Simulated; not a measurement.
BAs under load (space group R3m), r2SCAN with spin-orbit coupling, rigid bands. Condition of this run: biaxial stress in (111) of 9.6 GPa (compression positive) (the target of the relaxation). Band gap 1.11 eV, N_c = 4.23e19 cm⁻³ and N_v = 4.75e18 cm⁻³ at 300 K, conductivity masses of 0.310 mₑ (electrons) and 0.302 mₑ (holes). Take k_BT = 0.02585 eV.

Q: A film of it is 3 nm thick. Estimate the confinement energies in an infinite well.

A: ħ²π²/(2m t²) = 0.376 eV·nm²/(m/mₑ × t²) gives 135 meV for electrons and 138 meV for holes, so the gap would widen to about 1.38 eV. Finite barriers and nonparabolic bands lower this, and with several valleys or bands the heaviest mass along the normal sets the lowest level, not this average.

Q: Find the intrinsic carrier density and the intrinsic Fermi level.

A: n_i = √(N_c N_v) exp(−E_g/2k_BT) = 1.42e19 × exp(−21.47) = 6.7e9 cm⁻³. The level lies (k_BT/2) ln(N_v/N_c) = -28 meV from mid-gap (positive towards the conduction band). Each 0.1 eV added to the gap lowers n_i by a factor of 6.9.

Q: What thermal injection velocity √(2k_BT/πm) limits a ballistic channel?

A: 9.66e6 cm/s for electrons and 9.79e6 cm/s for holes, a ratio of √(m_h/m_e) = 0.987, for dilute carriers.

Rigid bands with the computed gap; masses take one relaxation time for all states. Geometry: cell and atoms relaxed with PBEsol.
